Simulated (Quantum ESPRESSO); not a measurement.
Worked example: self-consistent single point of a hypothetical layered polymorph of ZnO (P6_3mc, 4 atoms in the cell; not wurtzite, which has the same space group: here the Zn atoms sit directly above one another along c, each with three near O neighbours) in Quantum ESPRESSO.

Level of theory: PBEsol, PseudoDojo standard norm-conserving (PBESOL) pseudopotentials (plane waves; Quantum ESPRESSO).

```
CELL_PARAMETERS angstrom
      3.20522     0.00000     0.00000
     -1.60261     2.77580     0.00000
      0.00000     0.00000     5.51693
ATOMIC_POSITIONS crystal
  Zn 0.00000 0.00000 0.00114
  Zn 0.00000 0.00000 0.50114
  O  0.33333 0.66667 0.38606
  O  0.66667 0.33333 0.88606
```

Reference input (self-consistent single point, DFT, PBEsol, plane waves, PseudoDojo standard norm-conserving (PBESOL) pseudopotentials): ecutwfc = 85 Ry; occupations = smearing; smearing = fermi-dirac; degauss = 0.000734986 Ry; potentials = {Zn: Zn.upf, O: O.upf}; K_POINTS = automatic 6 6 3 0 0 0; conv_thr = 1e-11 Ry; mixing_beta = 0.7. This run's input differs from it in these lines:

```diff
@@ -20,3 +20,3 @@
 &ELECTRONS
- conv_thr = 1.0e-11,
+ conv_thr = 7.3e-04,
  mixing_beta = 0.7,
```

Log, with long lists cut:

```
     Self-consistent Calculation

     iteration #  1     ecut=    85.00 Ry     beta= 0.70

     total energy              =    -901.16817072 Ry
     estimated scf accuracy    <       0.87933647 Ry

     iteration #  2     ecut=    85.00 Ry     beta= 0.70

     total energy              =    -901.32253449 Ry
     estimated scf accuracy    <       1.61895443 Ry

     iteration #  3     ecut=    85.00 Ry     beta= 0.70

     total energy              =    -901.61968290 Ry
     estimated scf accuracy    <       0.00454180 Ry

     iteration #  4     ecut=    85.00 Ry     beta= 0.70

     total energy              =    -901.62078871 Ry
     estimated scf accuracy    <       0.00253155 Ry

     iteration #  5     ecut=    85.00 Ry     beta= 0.70
     End of self-consistent calculation

     the Fermi energy is     9.1028 ev

!    total energy              =    -901.62080874 Ry
     estimated scf accuracy    <       0.00018832 Ry
     smearing contrib. (-TS)   =      -0.00000000 Ry
     internal energy E=F+TS    =    -901.62080874 Ry

     convergence has been achieved in   5 iterations

     Forces acting on atoms (cartesian axes, Ry/au):

     atom    1 type  1   force =    -0.00000000    0.00000000   -0.01210826
     atom    2 type  1   force =    -0.00000000   -0.00000000   -0.01210826
     atom    3 type  2   force =     0.00000000    0.00000000    0.01210826
     atom    4 type  2   force =     0.00000000    0.00000000    0.01210826

     Total force =     0.024217     Total SCF correction =     0.008261
     SCF correction compared to forces is large: reduce conv_thr to get better values

          total   stress  (Ry/bohr**3)                   (kbar)     P=      -96.64
  -0.00075295   0.00000000  -0.00000000         -110.76        0.00       -0.00
   0.00000000  -0.00075295  -0.00000000            0.00     -110.76       -0.00
  -0.00000000  -0.00000000  -0.00046489           -0.00       -0.00      -68.39

   JOB DONE.
```

The run converged in 5 iterations. Against the reference run the free energy stays essentially unchanged (within 1 meV/atom), the pressure goes from -7.35 to -9.66 GPa, the largest force goes from 0.283 to 0.311 eV/Å and the gap on the mesh moves little (0.440 to 0.449 eV). The full log also holds: “SCF correction compared to forces is large: reduce conv_thr to get better values”.

The starting cell comes from a database of computed structures (which also holds hypothetical and non-ambient phases and stackings), without a prior relaxation at this level. With a pressure of -7.35 GPa in the tightly converged reference run, the cell is away from its equilibrium volume at this level; the more negative value above comes from the loose conv_thr.
